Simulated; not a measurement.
Step 1 of the relaxation of Er on the Mg site in rock-salt MgO, charge +1: positions (Å) and forces (eV/Å). Method: PBE, PAW (plane waves to 420 eV). 2×2×2 shifted k-points, spin-polarised from a moment of 3 μB. The relaxation began from host sites, with small random moves.

```
64
Lattice="8.5072 0.0000 0.0000 0.0000 8.5072 0.0000 0.0000 0.0000 8.5072" Properties=species:S:1:pos:R:3:forces:R:3 pbc="T T T"
Er    -0.0340     0.0128    -0.0478    0.8539   -0.6314    0.6116
Mg     0.0546     2.1024     2.1317   -0.4780    0.8000    0.6408
Mg     2.1729    -0.0374     2.1181   -0.0274    0.2782    0.6192
Mg     2.1010     2.0762     0.0193    0.7903    1.1583   -0.0294
O     -0.0081    -0.0303     2.0757    0.0138    0.3129    2.0170
O     -0.0033     2.1422    -0.0579   -0.0136    1.4194    0.7074
O      2.0848     0.0421     0.0080    2.1488   -0.4097   -0.0989
O      2.1054     2.0909     2.1699    0.1287    0.0409   -0.6664
Mg    -0.0039     0.0048     4.2602    0.0714    0.1978   -0.0531
Mg     0.0279     2.1683     6.4136   -0.2940    0.3262   -1.1182
Mg     2.1199     0.0556     6.3589    0.6464   -0.5609   -0.4074
Mg     2.1207     2.1277     4.2602   -0.0086    0.0387   -0.0410
O      0.0365     0.0470     6.3880   -0.2581   -0.5506   -2.2270
O     -0.0036     2.1187     4.2521    0.1215   -0.0582    0.0891
O      2.1312     0.0078     4.2544   -0.1481   -0.1024    0.0191
O      2.0767     2.1199     6.4127    0.5339    0.0905   -0.0994
Mg     0.0069     4.2593    -0.0009   -0.1134    0.1264    0.2582
Mg     0.0195     6.3748     2.1833   -0.3431   -0.5103   -0.2339
Mg     2.1335     4.2526     2.1328   -0.0587   -0.0558    0.0698
Mg     2.1601     6.3312    -0.0082    0.0107   -0.0056    0.0085
O      0.0057     4.2595     2.1306    0.1617   -0.1619   -0.1215
O      0.0049     6.4100     0.0520    0.0876   -1.9052   -0.6038
O      2.1217     4.2563     0.0069   -0.0496   -0.1488    0.0043
O      2.0792     6.4129     2.1434    0.5573   -0.2019   -0.2735
Mg    -0.0009     4.2537     4.2626   -0.0390   -0.2638   -0.2836
Mg    -0.0192     6.3499     6.3325    0.3209   -0.1783    0.0216
Mg     2.1227     4.2605     6.3764    0.2114   -0.0430   -0.0223
Mg     2.1247     6.3760     4.2461    0.2792    0.0331    0.2154
O     -0.0055     4.2599     6.3771    0.1184    0.1730    0.1325
O     -0.0024     6.3819     4.2451   -0.0340    0.1972    0.3522
O      2.1346     4.2563     4.2499   -0.1571   -0.0486    0.0855
O      2.1854     6.3707     6.3720   -0.8336    0.3017    0.2704
Mg     4.2553     0.0049     0.0074   -0.1857   -0.1661   -0.0703
Mg     4.2574     2.1188     2.1285    0.0032    0.2166    0.1436
Mg     6.4198     0.0189     2.0856   -0.7998   -0.3550    0.9715
Mg     6.3557     2.0866    -0.0370   -0.2856    1.1907    0.3777
O      4.2540     0.0057     2.1198    0.2207   -0.0435   -0.2207
O      4.2532     2.1328     0.0067    0.0610   -0.3800   -0.0797
O      6.4019    -0.0457    -0.0324   -2.5258    0.4243    0.2725
O      6.4355     2.1385     2.1476   -0.2629   -0.5170   -0.5983
Mg     4.2582     0.0074     4.2559   -0.0283   -0.1286   -0.0874
Mg     4.2569     2.1323     6.3867   -0.1364    0.1694   -0.1346
Mg     6.3254     0.0226     6.3883   -0.0155   -0.2769   -0.8546
Mg     6.3831     2.1182     4.2543    0.1600    0.1519   -0.0355
O      4.2625     0.0013     6.3815   -0.1058    0.1896    0.2448
O      4.2458     2.1235     4.2507    0.1312   -0.0526    0.1897
O      6.3894    -0.0004     4.2545    0.0572   -0.1426    0.0133
O      6.4295     2.0935     6.3895   -0.4231    0.1111    0.1355
Mg     4.2591     4.2559    -0.0068   -0.0543   -0.1308    0.1206
Mg     4.2469     6.3800     2.1327    0.2572   -0.1694    0.1320
Mg     6.3876     4.2499     2.1229    0.0459   -0.0615    0.0645
Mg     6.3582     6.3297    -0.0232   -0.1735   -0.3335    0.5103
O      4.2530     4.2447     2.1281   -0.1300   -0.0135   -0.0859
O      4.2508     6.3844     0.0076   -0.1095    0.1535   -0.0013
O      6.3796     4.2465    -0.0054    0.0964   -0.2012   -0.1299
O      6.3723     6.3280     2.0988    0.1605    0.7209    0.1328
Mg     4.2590     4.2477     4.2577    0.0107    0.0969   -0.0581
Mg     4.2617     6.3794     6.3843   -0.1202   -0.0774   -0.1906
Mg     6.3887     4.2538     6.3840   -0.1586   -0.1379   -0.0972
Mg     6.3862     6.3855     4.2583   -0.2968   -0.1443   -0.2226
O      4.2484     4.2605     6.3780    0.1463   -0.2650    0.1302
O      4.2518     6.3746     4.2602    0.1379    0.1832   -0.0936
O      6.3844     4.2586     4.2600    0.0194   -0.0412    0.1558
O      6.3945     6.3658     6.4369    0.1046    0.3715   -0.4777
```

The cell's energy here lies 1.32 eV above the relaxed end, reached after 5 steps.
